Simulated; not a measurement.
Start of a relaxation of fluorite-type NiSi2 (0 0 1) on silicon (0 0 1), P on 1 of 2 substrate sites at each interface (film strained to the substrate, faces as cut), prepared with a machine-learned potential:

```yaml
crystal:
  lattice:
    - [7.73575, 0.00000, -0.11284]
    - [0.00000, 3.86787, -0.05697]
    - [2.77894, -0.11712, 27.02061]
  atoms:
    - { symbol: Si, position: [0.47741, 0.89108, 0.06157] }
    - { symbol: Si, position: [0.98192, 0.89350, 0.06184] }
    - { symbol: P, position: [0.24403, 0.04723, 0.01963] }
    - { symbol: Si, position: [0.74358, 0.05004, 0.01664] }
    - { symbol: Si, position: [0.69682, 0.40632, 0.16219] }
    - { symbol: Si, position: [0.19695, 0.40577, 0.16247] }
    - { symbol: Si, position: [0.46189, 0.39808, 0.11176] }
    - { symbol: Si, position: [0.96344, 0.39976, 0.11184] }
    - { symbol: Si, position: [0.41600, 0.91796, 0.26283] }
    - { symbol: Si, position: [0.91585, 0.91806, 0.26278] }
    - { symbol: Si, position: [0.18138, 0.91267, 0.21262] }
    - { symbol: Si, position: [0.68140, 0.91263, 0.21243] }
    - { symbol: Si, position: [0.63707, 0.42634, 0.36323] }
    - { symbol: Si, position: [0.13670, 0.42728, 0.36350] }
    - { symbol: Si, position: [0.40167, 0.42391, 0.31309] }
    - { symbol: Si, position: [0.90195, 0.42384, 0.31304] }
    - { symbol: Si, position: [0.36151, 0.93303, 0.46412] }
    - { symbol: Si, position: [0.85901, 0.93048, 0.46419] }
    - { symbol: Si, position: [0.12414, 0.93159, 0.41392] }
    - { symbol: Si, position: [0.62458, 0.93142, 0.41355] }
    - { symbol: P, position: [0.58915, 0.50092, 0.56132] }
    - { symbol: Si, position: [0.08851, 0.50203, 0.56313] }
    - { symbol: Si, position: [0.35356, 0.43882, 0.51412] }
    - { symbol: Si, position: [0.84869, 0.43590, 0.51446] }
    - { symbol: Ni, position: [0.05815, 0.76341, 0.78211] }
    - { symbol: Ni, position: [0.55701, 0.86294, 0.78370] }
    - { symbol: Ni, position: [0.32612, 0.29943, 0.68466] }
    - { symbol: Ni, position: [0.82100, 0.31608, 0.68463] }
    - { symbol: Ni, position: [0.00871, 0.85117, 0.97748] }
    - { symbol: Ni, position: [0.50605, 0.84559, 0.97679] }
    - { symbol: Ni, position: [0.28851, 0.37283, 0.87980] }
    - { symbol: Ni, position: [0.79170, 0.28063, 0.87793] }
    - { symbol: Si, position: [0.82212, 0.81256, 0.73389] }
    - { symbol: Si, position: [0.32419, 0.79653, 0.73477] }
    - { symbol: Si, position: [0.06493, 0.27625, 0.73421] }
    - { symbol: Si, position: [0.56465, 0.32673, 0.73358] }
    - { symbol: Si, position: [0.08438, 0.16358, 0.63423] }
    - { symbol: Si, position: [0.58219, 0.15610, 0.63097] }
    - { symbol: Si, position: [0.83434, 0.78854, 0.63901] }
    - { symbol: Si, position: [0.33008, 0.77778, 0.63918] }
    - { symbol: Si, position: [0.77181, 0.82093, 0.93028] }
    - { symbol: Si, position: [0.27066, 0.86150, 0.93168] }
    - { symbol: Si, position: [0.01735, 0.35837, 0.93089] }
    - { symbol: Si, position: [0.52336, 0.35231, 0.93023] }
    - { symbol: Si, position: [0.05513, 0.29646, 0.83300] }
    - { symbol: Si, position: [0.55154, 0.34630, 0.83370] }
    - { symbol: Si, position: [0.79234, 0.79315, 0.83036] }
    - { symbol: Si, position: [0.29197, 0.84728, 0.83140] }
```

The numbers are results of PBE (plane waves to 420 eV, PAW), not measurements. Spin–orbit coupling is left out; the runs are not spin-polarised. Its k-point mesh 4×7×1, Fermi–Dirac width 0.05 eV.

Held fixed: cell quantities a, b, gamma; free forces relaxed under 0.04 eV/Å.

### Question
What does it relax into, and how much energy is released?

### Answer
The energy falls by 1.361 eV, and the end has space group P1.

```yaml
crystal:
  lattice:
    - [7.73457, -0.00083, -0.17582]
    - [0.00022, 3.86803, -0.04504]
    - [2.56586, -0.02623, 27.52194]
  atoms:
    - { symbol: Si, position: [0.46388, 0.82723, 0.06356] }
    - { symbol: Si, position: [0.98992, 0.82744, 0.06396] }
    - { symbol: P, position: [0.23719, 0.08170, 0.02298] }
    - { symbol: Si, position: [0.73676, 0.97863, 0.02221] }
    - { symbol: Si, position: [0.70175, 0.35879, 0.16146] }
    - { symbol: Si, position: [0.20184, 0.35436, 0.16328] }
    - { symbol: Si, position: [0.46078, 0.33160, 0.11270] }
    - { symbol: Si, position: [0.96755, 0.33197, 0.11298] }
    - { symbol: Si, position: [0.42727, 0.86099, 0.26157] }
    - { symbol: Si, position: [0.92710, 0.86114, 0.26149] }
    - { symbol: Si, position: [0.18962, 0.85897, 0.21244] }
    - { symbol: Si, position: [0.68957, 0.86242, 0.21149] }
    - { symbol: Si, position: [0.65273, 0.37172, 0.35986] }
    - { symbol: Si, position: [0.15219, 0.37282, 0.36146] }
    - { symbol: Si, position: [0.41412, 0.36535, 0.31113] }
    - { symbol: Si, position: [0.91564, 0.36549, 0.31107] }
    - { symbol: Si, position: [0.38316, 0.87633, 0.45985] }
    - { symbol: Si, position: [0.87228, 0.87695, 0.45985] }
    - { symbol: Si, position: [0.13984, 0.87767, 0.41159] }
    - { symbol: Si, position: [0.64048, 0.87566, 0.40889] }
    - { symbol: P, position: [0.60322, 0.53063, 0.55733] }
    - { symbol: Si, position: [0.10417, 0.40025, 0.55428] }
    - { symbol: Si, position: [0.37811, 0.38141, 0.50941] }
    - { symbol: Si, position: [0.85263, 0.38221, 0.50941] }
    - { symbol: Ni, position: [0.04642, 0.87913, 0.78382] }
    - { symbol: Ni, position: [0.54587, 0.87767, 0.78978] }
    - { symbol: Ni, position: [0.34321, 0.37701, 0.69085] }
    - { symbol: Ni, position: [0.79721, 0.37621, 0.69065] }
    - { symbol: Ni, position: [0.00180, 0.90852, 0.97941] }
    - { symbol: Ni, position: [0.49415, 0.90946, 0.97822] }
    - { symbol: Ni, position: [0.26792, 0.38172, 0.88231] }
    - { symbol: Ni, position: [0.77599, 0.38829, 0.88296] }
    - { symbol: Si, position: [0.80568, 0.88113, 0.73664] }
    - { symbol: Si, position: [0.31137, 0.88205, 0.73684] }
    - { symbol: Si, position: [0.05999, 0.37462, 0.73026] }
    - { symbol: Si, position: [0.55757, 0.37404, 0.74279] }
    - { symbol: Si, position: [0.09245, 0.90654, 0.60261] }
    - { symbol: Si, position: [0.58498, 0.26475, 0.63205] }
    - { symbol: Si, position: [0.81706, 0.85831, 0.64421] }
    - { symbol: Si, position: [0.34730, 0.85828, 0.64418] }
    - { symbol: Si, position: [0.76134, 0.89332, 0.93244] }
    - { symbol: Si, position: [0.25788, 0.88647, 0.93157] }
    - { symbol: Si, position: [0.00993, 0.40252, 0.93265] }
    - { symbol: Si, position: [0.50940, 0.40316, 0.93192] }
    - { symbol: Si, position: [0.03393, 0.38348, 0.83253] }
    - { symbol: Si, position: [0.53387, 0.38313, 0.83693] }
    - { symbol: Si, position: [0.78958, 0.88422, 0.83465] }
    - { symbol: Si, position: [0.27884, 0.87936, 0.83427] }
```
